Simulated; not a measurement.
Stackings of close-packed Pt layers, whether or not another structure of Pt lies lower:

A. Pt, stacking ACBABCBACABACBC
B. Pt, stacking ACBACABACBABCBACBC
C. Pt, stacking ACBCBCBABABACAC

Calculation: PBE (plane waves to 420 eV, PAW). Scalar-relativistic, without spin–orbit coupling.

Q: Order them by energy over the cubic form, lowest first.

A: B (20 meV/atom), A (24 meV/atom), C (48 meV/atom)
